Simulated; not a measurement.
Start of a relaxation of Al0.625Ga0.375N (wurtzite type, (0001) cell of 16 atoms) strained to GaN (held in plane at the lattice of GaN; the alloy is one fixed pattern in a 16-atom cell, repeated, and so ordered):

```xyz
16
Lattice="6.4363 0.0000 0.0000 -3.2181 5.5740 0.0000 0.0000 0.0000 5.0426" Properties=species:S:1:pos:R:3 pbc="T T T"
Al     0.0000     1.8580     0.0000
Al    -1.6091     4.6450     0.0000
Ga     3.2181     1.8580     0.0000
Al     1.6091     4.6450     0.0000
N      0.0000     1.8580     1.8960
N     -1.6091     4.6450     1.8960
N      3.2181     1.8580     1.8960
N      1.6091     4.6450     1.8960
Ga     1.6091     0.9290     2.5213
Al     0.0000     3.7160     2.5213
Al     4.8272     0.9290     2.5213
Ga     3.2181     3.7160     2.5213
N      1.6091     0.9290     4.4173
N      0.0000     3.7160     4.4173
N      4.8272     0.9290     4.4173
N      3.2181     3.7160     4.4173
```

Method: PBE (plane waves to 420 eV, PAW). Scalar-relativistic, without spin–orbit coupling. Its k-point mesh 6×6×6, Fermi–Dirac width 0.01 eV.

Held fixed: cell quantities a, b, angles; free forces relaxed under 0.015 eV/Å.

Problem. What does it relax into, and how much energy is released?

Solution. The energy falls by 0.287 eV, and the end has space group Cm, which the start had and the run cannot lower.

```xyz
16
Lattice="6.4363 0.0000 0.0000 -3.2181 5.5740 0.0000 0.0000 0.0000 5.0643" Properties=species:S:1:pos:R:3 pbc="T T T"
Al    -0.0080     1.8649    -0.0206
Al    -1.5983     4.6388    -0.0194
Ga     3.2271     1.8528    -0.0181
Al     1.5991     4.6484    -0.0206
N     -0.0406     1.8839     1.9022
N     -1.5682     4.6214     1.8919
N      3.2548     1.8369     1.9544
N      1.5664     4.6672     1.9022
Ga     1.5977     0.9253     2.5151
Al     0.0023     3.7147     2.5126
Al     4.8383     0.9226     2.5146
Ga     3.2157     3.7277     2.5151
N      1.5690     0.9078     4.4939
N      0.0027     3.7145     4.4420
N      4.8707     0.9039     4.4317
N      3.2165     3.7613     4.4939
```
